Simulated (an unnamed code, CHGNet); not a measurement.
For PbClF (P4/nmm, No. 129), the machine-learned potential CHGNet 0.3.0 (trained on PBE and PBE+U data) gives:

| Item | Result |
|---|---|
| equilibrium lattice constant a | 4.174 Å |
| c axis length | 7.220 Å |

Task: What does PBEsol (plane waves, PAW; the unnamed code) give for the same quantities?

Result: 
- lattice constant a: 4.067 Å (decreases by 2.6 %)
- lattice parameter c: 7.199 Å (shrinks by 0.3 %)

Changes are worked out from the printed values.

Unless a cell is named, each level is at its own relaxed cell (CHGNet 0.3.0 20.97, PBEsol 19.85 Å³/atom).

Levels without +SOC leave out spin–orbit coupling, which shifts energies and cells of such heavy elements.

The unnamed code's density-functional and Hartree–Fock values are scalar-relativistic unless marked +SOC, with PAW data made under PBE.
